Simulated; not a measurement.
PBE against PBEsol: TiSi2, Si → C

Consider TiSi$_{2}$ (space group Cmcm, No. 63; a = 3.546 Å, b = 13.565 Å, c = 3.580 Å).

(Cell as relaxed with PBE.)

Levels (PAW, earlier PAW set): PBE (420 eV, scalar-relativistic without spin-orbit coupling); PBEsol (420 eV, scalar-relativistic without spin-orbit coupling).

Each level relaxes its own structure.

| base | PBE | PBEsol |
|---|---|---|
| volume per atom | 14.35 Å³ | 13.91 Å³ |
| band gap | zero | zero |

The change: C takes the place of Si on all its sites; the structure is relaxed again.

```
quantity             PBE  PBEsol
---------------  -------  ------
volume per atom  8.18 Å³     [?]
band gap            zero     [?]
```

Predict the PBEsol column.


- volume per atom, PBEsol: 7.95 Å³
- band gap, PBEsol: zero

PBE's volume per atom lies 0.237 Å³ above PBEsol's (3.0 %); the two agree on the band gap. Neither level is exact; PBEsol is the comparison here, not a measurement.

No phonon test of stability was made. As relaxed here, TiC2 is a hypothetical phase, not in the database extracts checked. All final runs are without spin polarisation. TiC2 changed shape or symmetry markedly on relaxing and may have left the parent's structure type.
